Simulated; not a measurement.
Consider interstitial O in TiO2 (Pbcn), charge state -2. The step: several atoms move together, O the farthest; the atom moves 1.00 Å along (0.14, 0.09, -0.12) of the unit cell; the moving atom starts with neighbours O at 2.11, O at 2.35, 2 O at 2.37; Ti at 2.06, 2 Ti at 2.09, Ti at 2.10 Å and ends with O at 2.18, O at 2.19, O at 2.30, O at 2.36, O at 2.57, O at 2.60; Ti at 2.06, Ti at 2.09, Ti at 2.13, Ti at 2.20 Å. DFT values are from the program (plane-wave PAW, 420 eV unless said) in a cell of 96 host sites, spin-restricted, static, with no finite-size correction. The charge state is imposed; whether it is stable for some Fermi level was not computed. Sites that were not tried may lie lower. For the PBE band: the saddle point's order was not checked.

```json
[
 {"Level": "CHGNet universal potential (has no charge state), its own band", "Forward barrier (eV)": "0.21", "Cost of the band or of the saddle's single point": "-"},
 {"Level": "PBE, the Γ point alone, band relaxed", "Forward barrier (eV)": "0.41", "Cost of the band or of the saddle's single point": "very roughly 27 core-minutes"},
 {"Level": "PBE, a 2×2×2 k-point mesh shifted by half a step, same geometries", "Forward barrier (eV)": "0.46", "Cost of the band or of the saddle's single point": "very roughly 6 core-minutes"}
]
```

The program is a code for electronic structure.
